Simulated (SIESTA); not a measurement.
Band structure of a sheet of Te₂Pt (3 atoms in the cell).

```xyz
3
Lattice="4.0136 0.0000 0.0000 -2.0068 3.4758 0.0000 0.0000 0.0000 17.2633" Properties=species:S:1:pos:R:3 pbc="T T T"
Pt     0.0000     0.0000     8.6316
Te     0.0000     2.3172    10.2633
Te     2.0068     1.1586     7.0000
```

Computed with SIESTA with GGA PBE, numerical atomic orbitals DZP, PseudoDojo PBE standard norm-conserving potentials (rewritten from UPF to PSML).

Settings: XC.functional = GGA; XC.authors = PBE; potentials = PseudoDojo PBE standard; PAO.BasisSize = DZP; PAO.EnergyShift = 0.01 Ry; MeshCutoff = 300 Ry; kgrid.MonkhorstPack = 8 8 1; OccupationFunction = FD; ElectronicTemperature = 1160.45 K; MaxSCFIterations = 150; SCF.Mixer.Method = Pulay; SCF.Mixer.Weight = 0.1; SCF.Mixer.History = 8; SCF.DM.Tolerance = 1.0E-04.

The starting cell was generated: these elements placed on a structure prototype, without a prior relaxation; it need not be a known phase or ordering of this composition. Spin-orbit coupling is off. Spin polarisation is off. Values carry the incompleteness of an atom-centred basis.

**Question.** Predict the gap along the standard path and the places of the band edges.

**Answer.** The gap along the path is 0.11 eV, from Γ to a point between K and Γ; the smallest direct gap on it is 0.73 eV.

Levels in eV from the top of the valence band on the path, bands 22 to 26:
```csv
point,22,23,24,25,26
Γ,-2.24,-1.19,0.00,0.00,1.65
M,-2.56,-2.26,-1.98,-1.57,0.99
K,-2.77,-2.66,-1.63,-1.63,0.45
```

Higher empty bands are left out: an atom-centred basis made for the valence describes them poorly.
